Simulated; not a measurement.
**What Lu on a Ta site (arrangement B) does to TaC**

Consider a 16-atom supercell of TaC in the rock salt structure (space group Fm-3m, No. 225; a = 4.476 Å) at its relaxed geometry.

It is then changed as follows: a neutral Lu on a Ta site (arrangement B), atoms relaxed at fixed cell, starting from a slightly rattled geometry.

The values are results of Kohn–Sham DFT with the PBE functional, run with PAW and 420 eV plane waves, scalar-relativistic without spin-orbit coupling, not measurements. Settings: 7×7×7 k-points, 0.05 eV Fermi–Dirac smearing.

The mean distance from the defect site to its nearest host atoms increases by 0.05 Å to 2.29 Å.

The cell is small, so the values are those of an ordered compound at a high defect concentration; dilute-limit values will differ. The final runs are not spin-polarised. An odd electron count without spin: TaC. The defect cell is not spin-polarised.
